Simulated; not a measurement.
## By hand: formation energy of BAs (P6₃/mmc) from the elements

We look at the formation energy of BAs (P6₃/mmc) from the elements. Reaction: B (R-3m) + As (R-3m) → BAs (P6₃/mmc). Negative: the products are lower in energy. The value is per atom of the solid.

BAs (P6₃/mmc), 4 atoms in the cell; this is a structure built by hand that this text hasn't matched to a measured one. Conventional cell: a = b = 3.3680 Å, c = 7.8500 Å, α = β = 90.00°, γ = 120.00°.

The program with PAW potentials; structures come from PBE+D3(BJ) relaxations, nuclei static, no net charge. The program runs with its default PAW set. Other levels take these structures. The lattices are those relaxed with PBE+D3(BJ), so at other levels the solids can be strained, which adds to the spread.

Total energies of the cells in eV, at zero smearing width. They compare only within one column; the weights balance every element.

```tsv
cell	atoms	weight	r2SCAN+D4	PBEsol
BAs (P6₃/mmc)	4	+6	-10041.43369	-9929.64509
B (R-3m)	12	−1	-1879.72173	-1832.01293
As (R-3m)	2	−6	-9729.42209	-9626.04733
```

r2SCAN+D4: 6 × (-10041.43369) − (-1879.72173) − 6 × (-9729.42209) = 7.652 eV; dividing by 24 atoms gives 0.32 eV/atom.

PBEsol: 6 × (-9929.64509) − (-1832.01293) − 6 × (-9626.04733) = 10.426 eV; dividing by 24 atoms gives 0.43 eV/atom.

What follows from the r2SCAN+D4 value: A formula unit of BAs has 2 atoms, so it forms with 0.3188 × 2 = 0.638 eV, or 61.6 kJ/mol at 96.485 kJ/mol per eV.
